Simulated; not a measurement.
Base system: CsPbCl3 in the cubic perovskite structure (space group Pm-3m, No. 221; a = 5.7356 Å). Axes: x, y, z lie along the cube axes.

Computed with an electronic-structure code, PBE, PAW, cutoff 420 eV, no spin-orbit coupling.

Base values:

- Band gap: 2.21 eV

One thing is altered: uniaxial strain ε_zz = +2.40 %, all other strain components held at zero; the atoms relax in the strained cell.

### Question
Estimate the effect on the band gap, stress and electron mass.

### Answer
The band gap decreases by 0.02 eV (2.21 eV → 2.19 eV); the stress (xx, yy, zz, yz, xz, xy; compression positive) comes out as (-0.19, -0.19, -1.02, 0.00, 0.00, 0.00) GPa; the electron mass comes out as 0.13 mₑ along z, 0.94 mₑ across (at R).

With Pb present, leaving out spin-orbit coupling can change the band edges. Effective masses come from finite differences of ±0.01 Å⁻¹. Stability against distortions was not tested. Many cubic perovskites are stable only at high temperature; tilts and polar distortions were not tested. This is not the structure that CsPbCl3 has at room temperature and ambient pressure.
